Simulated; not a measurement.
## Response to strain in TlBr

The reference is TlBr in the CsCl type structure (space group Pm-3m, No. 221; a = 4.053 Å). Axes: x, y, z lie along the cube axes.

Strains are applied to the cell and any free atomic positions relax; under biaxial strain the out-of-plane vector relaxes too.

Method: DFT with PBE, PAW potentials and a 420 eV plane-wave cutoff, no SOC.

Candidates:
(a) biaxial strain +1.50 %, plane normal [001], relaxed out of plane
(b) biaxial strain +2.50 %, plane normal [001], relaxed out of plane
(c) biaxial strain +3.00 %, plane normal [001], relaxed out of plane

Task: Order them by out-of-plane strain, lowest first.

Result: (c) biaxial strain +3.00 %, plane normal [001], relaxed out of plane (-1.72 %), (b) biaxial strain +2.50 %, plane normal [001], relaxed out of plane (-1.47 %), (a) biaxial strain +1.50 %, plane normal [001], relaxed out of plane (-0.94 %)

Stability against distortions was not tested.
